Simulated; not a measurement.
A self-consistent single point of SnO2 (Imma, 12 atoms in the cell) with the unnamed code.

Method: HSE06, default PAW files made with PBE (plane waves; the unnamed code).

```xyz
12
Lattice="-3.1735 3.3353 3.3348 3.1735 -3.3353 3.3348 3.1735 3.3353 -3.3348" Properties=species:S:1:pos:R:3 pbc="T T T"
Sn     0.0000     5.0029     1.6434
Sn     3.1735    -1.6676     1.6914
Sn     1.5868     1.6676     1.6674
Sn    -1.5868     1.6676     1.6674
O      1.6040     1.6676    -0.3768
O      1.5695     1.6676     3.7116
O      4.7430     1.6676    -0.3768
O     -1.5695     1.6676     3.7116
O      3.1735     2.9584     1.6945
O      0.0000     0.3768     1.6403
O      3.1735     0.3768     1.6945
O      0.0000     2.9584     1.6403
```

Reference input (self-consistent single point, DFT, HSE06, plane waves, default PAW files made with PBE): basis.ecutwfc = 420 eV; kpoints.mp_grid.grid = 3 3 3; kpoints.mp_grid.shift = 0.5 0.5 0.5; hamiltonian.xc = hse06; hamiltonian.pseudopotentials = {kind: paw} (the program's default PAW files); scf.occupations.method = gaussian; scf.occupations.width = 0.05 eV. This run's input differs from it in these lines:

```diff
@@ -27,2 +27,3 @@
   occupations: { method: gaussian, width: 0.05 }
+  exx: { singularity: regularized }
 output:
```

The program printed (abridged):

```
   [... inner SCF lines left out ...]
SCF 1 stopped early in 2 iterations: F = -28635.564227 eV  dr2 = 4.32e-4
Functional: x = pbe(κ = 0.804, μ = 0.2195149727645171) + 0.25 (exact − pbe) at short range (hse, ω = 0.20786987370883472 Å⁻¹), c = pbe(β = 0.06672455060314922); HSE06 as pw.x's `hse` composes it (authors' and Libxc's form: `xc: wpbeh`)
Exchange kernel: α = 0.2500, screened, ω = 0.2079 Å⁻¹, Gygi–Baldereschi correction, v(0) = 1046.9152 eV·Å³, q-mesh 3×3×3, nearest image of the exchange supercell L = 17.05 Å, pair-density grid 24×24×24, without the augmentation charges, whose [...]
SCF 2 stopped early in 6 iterations: F = -28651.036816 eV  dr2 = 8.53e-6
hybrid outer 1: dexx = +4.881e-2 eV, tail = 2.40e-4 eV
Exchange kernel: α = 0.2500, screened, ω = 0.2079 Å⁻¹, Gygi–Baldereschi correction, v(0) = 1046.9152 eV·Å³, q-mesh 3×3×3, nearest image of the exchange supercell L = 17.05 Å, pair-density grid 24×24×24, without the augmentation charges, whose [...]
SCF 3 converged in 7 iterations: F = -28651.035516 eV  dr2 = 6.00e-10
hybrid outer 2: dexx = +2.521e-6 eV, tail = 6.15e-8 eV, Δε = 3.86e-3 eV (about 9.66e-5 eV left of the loop's levels), ΔF = 5.93e-4 eV/Å (tail 2.10e-4)
hybrid SCF converged: 2 outer / 13 inner (+2 warm-up), last move |dexx| = 2.52e-6 eV, tail = 6.15e-8 eV
Stability not checked (fock_operator)
Free energy (F): -28651.035515 eV
Frozen-core exchange: fock
Internal energy: -28651.035515 eV  (E = F + TS)
E sigma→0 (E₀):  -28651.035515 eV
Fermi energy:    10.424051 eV
--- Forces (eV/Å), atoms counted from 1 ---
  atom   1  Sn     0.00000000     0.00000000     0.06535397
  atom   2  Sn     0.00000000     0.00000000    -0.06535397
  atom   3  Sn     0.00000000     0.00000000    -0.00000000
  atom   4  Sn    -0.00000000     0.00000000    -0.00000000
   [... lines left out ...]
  atom  12  O      0.00000000     0.12989310     0.03780096
--- Stress (GPa, compression-positive) ---
        5.293407       0.000000       0.000000
        0.000000       4.592667       0.000000
        0.000000       0.000000       4.625898
  P = ⅓ Tr σ = 4.8373 GPa (48.373 kbar)
  The stress holds the Pulay correction. Without it, at fixed plane waves, as pw.x and ABINIT print it: P = 4.1477 GPa
```

The run converged, with 15 iterations in all over 3 SCF loops. Against the reference run the pressure stays at 4.84 GPa, the largest force stays at 0.135 eV/Å and the gap on the mesh stays at 4.594 eV.

The starting cell comes from a database of computed structures (which also holds hypothetical and non-ambient phases and stackings), without a prior relaxation at this level. Its lattice was rescaled by a random factor within 2.5 % of one. With a pressure of about 5 GPa the cell is away from its equilibrium volume at this level. The unnamed code's pressure includes its estimate of the finite-basis (Pulay) stress. Without the estimate this run gives 4.15 GPa. The shifted mesh does not hold Γ, so a gap read on it misses any band edge there.

Cost on one core of a shared machine: roughly 70 s.

Keys are those of the unnamed code.
